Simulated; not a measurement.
## BaTiO3, point defects

Start from a 15-atom supercell of BaTiO3 in the cubic perovskite structure (space group Pm-3m, No. 221; a = 4.019 Å) at its relaxed geometry.

One neutral defect a cell, atoms relaxed at fixed cell.

All numbers come from PBE (plane waves to 420 eV, PAW, without spin-orbit coupling).

```tsv
variant	pressure	largest displacement of a host atom from its site in the perfect cell
perfect supercell	0.0 GPa	–
Ti interstitial (started 1.74 Å from the nearest host atom)	___	___
O on a Ba site (antisite), symmetric start	-3.8 GPa	0.10 Å
Ti on a O site (antisite), symmetric start	12.1 GPa	0.24 Å
Ti vacancy, symmetric start	7.7 GPa	0.16 Å
Ba vacancy	-1.3 GPa	0.18 Å
```

Question: Some entries are withheld; estimate them.

Answer: 
- Ti interstitial (started 1.74 Å from the nearest host atom), pressure: 13.9 GPa
- Ti interstitial (started 1.74 Å from the nearest host atom), largest displacement of a host atom from its site in the perfect cell: 0.47 Å

Other magnetic orders, which the real material may have, were not ruled out. In so small a cell the defect repeats every few ångströms: this is an ordered compound, not a dilute defect. The mesh was chosen for an insulator and is coarse for the gapless case. Defects with a symmetric start kept the site's symmetry and may sit on a saddle; the others started slightly shaken. No Hubbard U is applied, and correlation can decide whether such a compound is a metal. Spin-polarised in the final run: Ti interstitial (started 1.74 Å from the nearest host atom), O on a Ba site (antisite), Ti on a O site (antisite), Ti vacancy and Ba vacancy; the other runs are not. Many cubic perovskites are stable only at high temperature; tilts and polar distortions were not tested. This is not the structure that BaTiO3 has at room temperature and ambient pressure.

The program is a code for electronic structure.
